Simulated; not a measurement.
A structure of (SrSe)6/(PbSe)6 rock salt (001) superlattice on SrSe -3.0% off equilibrium:

```yaml
crystal:
  lattice:
    - [4.31687, 0.00000, 0.00000]
    - [0.00000, 4.31687, 0.00000]
    - [0.00000, 0.00000, 38.09690]
  atoms:
    - { symbol: Sr, position: [0.00000, 0.00000, 0.00000] }
    - { symbol: Se, position: [0.50000, 0.50000, 0.00000] }
    - { symbol: Sr, position: [0.50000, 0.50000, 0.08434] }
    - { symbol: Se, position: [0.00000, 0.00000, 0.08434] }
    - { symbol: Sr, position: [0.00000, 0.00000, 0.16867] }
    - { symbol: Se, position: [0.50000, 0.50000, 0.16867] }
    - { symbol: Sr, position: [0.50000, 0.50000, 0.25301] }
    - { symbol: Se, position: [0.00000, 0.00000, 0.25301] }
    - { symbol: Sr, position: [0.00000, 0.00000, 0.33735] }
    - { symbol: Se, position: [0.50000, 0.50000, 0.33735] }
    - { symbol: Sr, position: [0.50000, 0.50000, 0.42168] }
    - { symbol: Se, position: [0.00000, 0.00000, 0.42168] }
    - { symbol: Pb, position: [0.00000, 0.00000, 0.50502] }
    - { symbol: Se, position: [0.50000, 0.50000, 0.50502] }
    - { symbol: Pb, position: [0.50000, 0.50000, 0.58735] }
    - { symbol: Se, position: [0.00000, 0.00000, 0.58735] }
    - { symbol: Pb, position: [0.00000, 0.00000, 0.66968] }
    - { symbol: Se, position: [0.50000, 0.50000, 0.66968] }
    - { symbol: Pb, position: [0.50000, 0.50000, 0.75201] }
    - { symbol: Se, position: [0.00000, 0.00000, 0.75201] }
    - { symbol: Pb, position: [0.00000, 0.00000, 0.83434] }
    - { symbol: Se, position: [0.50000, 0.50000, 0.83434] }
    - { symbol: Pb, position: [0.50000, 0.50000, 0.91667] }
    - { symbol: Se, position: [0.00000, 0.00000, 0.91667] }
```

Level of theory: PBE (plane waves to 420 eV, PAW). No spin–orbit coupling. Its k-point mesh 7×7×1, Fermi–Dirac width 0.01 eV.

Q: What forces act on the atoms (eV/Å, in the order given), and what is the pressure?

A: 
```
atom     Fx     Fy      Fz
----  -----  -----  ------
Sr1   0.000  0.000  -0.071
Se2   0.000  0.000   0.077
Sr3   0.000  0.000   0.019
Se4   0.000  0.000   0.011
Sr5   0.000  0.000  -0.001
Se6   0.000  0.000  -0.002
Sr7   0.000  0.000   0.001
Se8   0.000  0.000   0.002
Sr9   0.000  0.000  -0.019
Se10  0.000  0.000  -0.011
Sr11  0.000  0.000   0.071
Se12  0.000  0.000  -0.077
Pb13  0.000  0.000   0.025
Se14  0.000  0.000  -0.055
Pb15  0.000  0.000   0.035
Se16  0.000  0.000  -0.014
Pb17  0.000  0.000   0.004
Se18  0.000  0.000  -0.007
Pb19  0.000  0.000  -0.004
Se20  0.000  0.000   0.007
Pb21  0.000  0.000  -0.035
Se22  0.000  0.000   0.014
Pb23  0.000  0.000  -0.025
Se24  0.000  0.000   0.055
```

Pressure: 1.86 GPa.
